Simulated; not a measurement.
A periodic model of amorphous Si26O36C8:

```xyz
70
Lattice="10.3064 0.2039 -0.1458 0.2039 9.7244 -0.3452 -0.1458 -0.3452 9.7701" Properties=species:S:1:pos:R:3 pbc="T T T"
Si     3.9191     1.5062     8.4246
Si     2.6904     2.4567     5.6881
Si     6.7709     4.5556     2.9744
Si     8.8950     6.6897     3.4631
Si     3.0523     0.3176     3.5474
Si     5.7494     8.8287     7.0074
Si     4.3163     5.0398     4.8486
Si     7.9872     1.5407     8.9046
Si     3.1014     8.4941     8.2674
Si     5.2235     5.9655     7.7882
Si     0.1798     8.3993     7.5068
Si     7.0921     4.4187     0.0058
Si     0.2296     6.0058     5.8829
Si     4.0295     3.9106     1.1925
Si     7.5309     8.8440     4.2256
Si     8.2300     6.2790     7.8707
Si     2.1996     7.0208     3.6294
Si     7.3461     8.4751    -0.2620
Si     6.2773     9.4819     2.3403
Si     9.8125     3.4708    -0.2031
Si    10.1004     3.9502     7.3700
Si     3.4624     6.4552     0.2813
Si     8.1808     1.8102     3.2519
Si     0.6509     1.2483     1.8333
Si     9.7718     9.0715    -0.3157
Si     9.1539     1.2837     6.1790
O      4.5055     0.1173     2.8496
O      6.5443     8.8887     5.5420
O      3.4659     8.1322    -0.0360
O      3.5823     6.1918     3.9332
O      4.1765     8.2840     7.0135
O      6.9417     1.1514     2.4352
O      2.0663     1.2091     2.6166
O      2.8718     0.3708     8.9678
O      1.0727     2.4708     5.4011
O      4.1128     2.6372     9.5973
O      5.5093     4.4076     3.9481
O      6.1300     4.8556     8.6131
O      5.0411     5.5913     6.1947
O      3.1838     2.3281     7.2247
O      8.2240     0.8182     4.6948
O      0.7364     2.5357     0.8192
O      0.8640     4.9261     6.9099
O      6.7635     2.5114     9.3935
O      0.6397     9.4967     0.8224
O      1.7743     6.3273     0.8448
O      9.6795     1.6766     2.7021
O      1.7513     8.0069     7.5025
O     10.1394     9.6007     6.1059
O      1.2636     6.8565     4.9707
O      7.4391     6.0378     3.0568
O      3.3141     1.1590     4.9137
O      6.4023     8.4203     1.1051
O      7.8243     3.3821     3.4201
O      9.3972     5.7010     4.6931
O      2.5821     8.5929     3.4939
O      5.2794     0.6686     7.9162
O      9.6605     7.2454     6.7432
O      7.9522     1.5745     7.2246
O      3.7029     5.7701     8.4166
O      6.1358     4.4466     1.4308
O      3.2430     3.8640     5.1027
C      7.9090    -0.0899     9.5876
C      8.8106     4.9004     0.4807
C     -0.0092     2.4378     6.2958
C      1.1640     6.5008     2.0602
C      6.4705     7.3974     7.9495
C      8.9213     7.3349    -0.1376
C      9.2721     6.2272     0.7269
C     10.0957     6.5478     1.9623
```

Computed with PBE, scalar-relativistic without spin-orbit coupling (plane waves to 420 eV, PAW).

The cell was made by melting and quenching with the CHGNet potential and then relaxed with DFT. O atoms were pushed apart under 1.9 Å during the dynamics, to hinder bonds among them. The hot cell started wider than the set density and was brought back towards it in steps. It is the lowest in DFT energy of 2 quenches. It is a model cell: composition and starting density were chosen by hand, and all elements were melted together. No dispersion term was used. A short ab initio anneal came between quench and relaxation. Its density started from a set value of 2.43 and ended at 2.38 g/cm³. The simulated quench (nominally 200 K/ps over its main leg) is rapid and tends to freeze in more defects than a deposited or slowly cooled glass has. One small periodic cell is one sample of the glass; other quenches scatter about these values. Volume and shape were free in the relaxation. On a 2×2×2 Γ-centred mesh force components of up to 0.18 eV/Å stay, since the relaxation ran on the zone centre alone.

Neighbours within Si-Si 2.60 Å, Si-O 2.28 Å, Si-C 2.19 Å, O-O 1.58 Å, O-C 1.60 Å, C-C 1.78 Å count as bonded. Two cations that share two anions don't count as bonded, nor two that share one unless they lie closer than Si-Si 2.38 Å, Si-C 2.00 Å, C-C 1.63 Å.

**Question.** Give the coordination numbers, mean bond lengths and angles.

**Answer.** 
The mean coordination of Si is 3.81 (1 with 2, 5 with 3, 18 with 4, 2 with 5). The mean coordination of O is 2.08 (33 with 2, 3 with 3). The mean coordination of C is 3.25 (6 with 3, 2 with 4) and the mean Si-O bond is 1.667 Å (spread 0.092 Å, 73 counted). The mean Si-C bond is 1.881 Å (spread 0.087 Å, 16 counted). The mean Si-Si bond comes out as 2.381 Å (spread 0.075 Å, 5 counted), the mean C-C bond is 1.444 Å (spread 0.049 Å, 4 counted) and the bond angle at Si is mean 107.5°, spread 13.2°. The bond angle at O is mean 136.2°, spread 16.2° and the bond angle at C comes out as mean 115.3°, spread 15.8°.

**Question.** Which atoms depart from the most common coordination of their element?

**Answer.** Si4 has 3 (O51 1.65 Å, O55 1.66 Å, C70 1.93 Å; Si15 at 2.66 Å just beyond); Si14 has 2 (O36 1.67 Å, O61 2.19 Å); Si15 has 3 (O28 1.65 Å, O41 1.92 Å, Si19 2.35 Å; Si4 at 2.66 Å just beyond); Si16 has 3 (C68 1.98 Å, O58 2.06 Å, C67 2.09 Å; Si18 at 2.68 Å just beyond); Si18 has 5 (O53 1.66 Å, C63 1.78 Å, C67 1.87 Å, C68 1.95 Å, Si25 2.50 Å; Si16 at 2.68 Å just beyond); Si21 has 3 (O43 1.70 Å, C65 1.80 Å, Si20 2.39 Å); Si22 has 3 (O29 1.71 Å, O60 1.71 Å, O46 1.78 Å); Si25 has 5 (O45 1.66 Å, C63 1.78 Å, C68 1.94 Å, Si11 2.27 Å, Si18 2.50 Å); O41 has 3 (Si23 1.75 Å, Si26 1.81 Å, Si15 1.92 Å); O58 has 3 (Si13 1.69 Å, Si11 1.71 Å, Si16 2.06 Å); O61 has 3 (Si3 1.67 Å, Si12 1.72 Å, Si14 2.19 Å); C67 has 4 (Si6 1.86 Å, Si18 1.87 Å, Si10 1.91 Å, Si16 2.09 Å); C68 has 4 (C69 1.45 Å, Si25 1.94 Å, Si18 1.95 Å, Si16 1.98 Å).
